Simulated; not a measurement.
Consider a 16-atom supercell of ZnS in the zinc blende structure (space group F-43m, No. 216) at its relaxed geometry.

```
ZnS
1.0
    0.00000     5.44344     5.44344
    5.44344     0.00000     5.44344
    5.44344     5.44344     0.00000
S Zn
8 8
Direct
  0.37500   0.37500   0.37500
  0.37500   0.37500   0.87500
  0.37500   0.87500   0.37500
  0.37500   0.87500   0.87500
  0.87500   0.37500   0.37500
  0.87500   0.37500   0.87500
  0.87500   0.87500   0.37500
  0.87500   0.87500   0.87500
  0.00000   0.00000   0.00000
  0.00000   0.00000   0.50000
  0.00000   0.50000   0.00000
  0.00000   0.50000   0.50000
  0.50000   0.00000   0.00000
  0.50000   0.00000   0.50000
  0.50000   0.50000   0.00000
  0.50000   0.50000   0.50000
```

Calculations: PBE, no spin-orbit coupling.

Base values:

| Item | Value |
|---|---|
| Pressure | 0.0 GPa |

Now apply this change: one H atom is added in an open site, starting 2.36 Å from the nearest host atom, atoms relaxed at fixed cell, starting from a slightly rattled geometry.

Problem. How does this affect the pressure and largest displacement of a host atom from its site in the perfect cell?

Solution. The pressure goes from zero to 0.6 GPa; the largest displacement of a host atom from its site in the perfect cell comes out as 0.01 Å.

The magnetic state is the one reached from the starting moments; the real material's order can differ, and small cells can't hold many antiferromagnetic ones. The cell is small, so the values are those of an ordered compound at a high defect concentration; dilute-limit values will differ. A case with no gap was solved on a k-mesh chosen for an insulator, which is coarse for it. The defect cell is spin-polarised and ends with 1.0 μB.
